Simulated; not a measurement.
## Al: energy against strain

Al (fcc, Fm-3m, 15.807 Å³/atom at rest) under an equal strain ε in the (001) plane with the normal axis free, as in a coherent film. LDA in a plane-wave DFT program (PAW, default set), 420 eV, 28×28×28 Γ-centred mesh, Fermi-Dirac smearing 0.10 eV; ions are relaxed within the symmetry of each cell.

Here s stands for strain and y for E less E0.

```csv
strain (%),E less E0 (meV/atom)
-3.00,?
-1.50,2.17
-1.00,0.91
-0.50,0.21
0.00,0.00
0.50,0.23
1.00,0.91
1.50,2.16
```

Fit y of the 7 rows that show it with a parabola. Least squares gives y = -0.027 - 0.0007·s + 0.9681·s². Residuals (row less fit): 0.018, -0.032, -0.005, 0.027, 0.015, -0.030, 0.010; standard error 0.029 (degrees of freedom: 4). Twice the quadratic coefficient over the volume, 2 × 0.9681 meV × 10⁴ × 0.1602 / 15.807 Å³, is twice the biaxial elastic modulus of this plane = 196 ± 3 GPa.

### Question
Predict the withheld y at s = -3.00 from the fit, and compare with the calculation.

### Answer
y = -0.027 - 0.0007 × (-3.0) + 0.9681 × (-3.0)² = 8.688 meV/atom. The calculation gives 10.70 meV/atom, 2.012 meV/atom above the prediction (18.8 % of the range of y in the table). The row lies outside the fitted rows, so this is an extrapolation. From the scatter of the fitted rows alone, a prediction at this place has a standard error of 0.110 meV/atom, so the miss is 18.3 times that.

The fitted rows are almost the same for either sign of s (2.17 and 2.16 at ∓1.50 %), so they show no clear cubic term that would foretell the miss. At -3.00 % the energy has risen faster than the parabola through the small strains. In a metal these values are sensitive to mesh and smearing; energies are taken to zero smearing, stresses follow the free energy. Rows are the converged runs of the series near zero and its far end; series whose fitted rows scatter by over a few per cent of the range, as at a crossing or softening among them, aren't shown in this form. Most that stay on the fit to the last digits aren't either.
